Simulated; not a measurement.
**Cs2AgBiBr6: response to strain**

Base system: Cs2AgBiBr6 (space group Fm-3m, No. 225; a = 11.479 Å).

Strains are applied to the cell and any free atomic positions relax.

Level of theory: plane-wave PAW DFT at the PBE level (unnamed code 420 eV), no spin-orbit coupling.

Notes on the quantities. energy relative to the base: free energy F.

| change | largest internal atomic displacement | band gap | electron mass | pressure | energy relative to the base |
|---|---|---|---|---|---|
| base | – | 1.33 eV | 0.35 mₑ along k, 0.26 mₑ across (at L) | -0.01 GPa | 0 meV/atom |
| isotropic strain +0.75 % | – | 1.36 eV | 0.34 mₑ along k, 0.26 mₑ across (at L) | -0.44 GPa | +1.2 meV/atom |
| isotropic strain +1.50 % | 0.019 Å | 1.40 eV | 0.34 mₑ along k, 0.26 mₑ across (at L) | -0.81 GPa | +4.7 meV/atom |
| isotropic strain +2.25 % | 0.030 Å | 1.44 eV | 0.34 mₑ along k, 0.27 mₑ across (at L) | -1.13 GPa | +10 meV/atom |
| isotropic strain +3.00 % | 0.043 Å | 1.47 eV | 0.33 mₑ along k, 0.27 mₑ across (at L) | -1.39 GPa | +17 meV/atom |

Spin-orbit coupling, missing from the scalar runs, can matter with Bi. Masses are band curvatures over ±0.01 Å⁻¹ around the edge. Along k means along the line from Γ to the band edge. Stability against distortions was not tested.
